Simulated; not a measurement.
Start from GaN in the wurtzite structure (space group P6_3mc, No. 186; a = 3.218 Å, c = 5.243 Å). Axes: x lies along a and z along c of the hexagonal cell.

(Cell as relaxed with PBE.)

Levels (PAW): PBE (420 eV, no spin-orbit coupling); r2SCAN (500 eV, scalar-relativistic without spin-orbit coupling).

Each level relaxes its own structure.

```json
[
 {"base": "volume per atom", "PBE": "11.76 Å³", "r2SCAN": "11.37 Å³"},
 {"base": "lattice parameter a", "PBE": "3.218 Å", "r2SCAN": "3.183 Å"},
 {"base": "band gap", "PBE": "1.71 eV", "r2SCAN": "2.35 eV"}
]
```

The change: tensor shear ε_xy = −3.59 % (engineering shear γ = -0.0718), atoms relaxed at fixed cell.

```tsv
quantity	PBE	r2SCAN
shortest interatomic distance	1.954 Å	?
largest internal atomic displacement	0.038 Å	?
valence-band top at Γ (three highest levels, from the VBM)	0.00, -0.25, -0.40 eV	?
gap character	direct at Γ	?
```

Question: Predict the r2SCAN column.

Answer: 
- shortest interatomic distance, r2SCAN: 1.934 Å
- largest internal atomic displacement, r2SCAN: 0.038 Å
- valence-band top at Γ (three highest levels, from the VBM), r2SCAN: 0.00, -0.25, -0.42 eV
- gap character, r2SCAN: direct at Γ

PBE's shortest interatomic distance lies 0.020 Å above r2SCAN's (1.0 %); the two agree on the largest internal atomic displacement and gap character. Neither level is exact; r2SCAN is the comparison here, not a measurement.

The cells carry an imposed strain or load. No phonon test of stability was made. k-point labels follow each cell's own Brillouin zone.
